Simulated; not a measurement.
## Phonon-limited transport in In (P6_3/mmc)

Given:

```yaml
crystal:
  lattice:
    - [3.31949, 0.00000, 0.00000]
    - [-1.65975, 2.87476, 0.00000]
    - [0.00000, 0.00000, 10.71287]
  atoms:
    - { symbol: In, position: [0.00000, 0.00000, 0.00000] }
    - { symbol: In, position: [0.00000, 0.00000, 0.50000] }
    - { symbol: In, position: [0.33333, 0.66667, 0.25000] }
    - { symbol: In, position: [0.66667, 0.33333, 0.75000] }
```

Calculation: PBEsol, DFPT electron-phonon coupling, linearised Boltzmann equation (plane waves, PAW, scalar-relativistic). How the cell was made: relaxed with this functional, without spin-orbit coupling.

```yaml
resistivity at 300 K: 11.3 (x), 11.3 (y), 8.6 (z) μΩ·cm
resistivity at 77 K: 2.6 (x), 2.6 (y), 1.99 (z) μΩ·cm
electron mean free path at 300 K (weighted by the current that each state carries): 8.5 (x), 8.5 (y), 9.1 (z) nm
resistivity times mean free path for one path shared by all states (from the Fermi surface's area): 8.9 (x), 8.9 (y), 7.5 (z) ×10⁻¹⁶ Ω·m²
drude_plasma_energy: 8.9 (x), 8.9 (y), 9.9 (z) eV
```

A metal at this level (no band gap). Only scattering by harmonic phonons is included (no impurities, grain boundaries, electron-electron scattering or thermal expansion). Spin-orbit coupling is left out. The squared frequency of the phonon mode least converged on the k mesh is uncertain by 20 %. The run warned that the eigensolver left some states short of its tolerance. Halving the electron mesh (28x28x8) moves the resistivity by up to 8 % at 300 K, the mean free path by up to 10 %. Smearing 0.20 eV; phonons on a 5x5x2 q mesh, which this run doesn't test and which matters most at low temperature.

In (P6_3/mmc) is not the form stable at room temperature and pressure; it is a metastable, high-pressure, high- or low-temperature or hypothetical form.
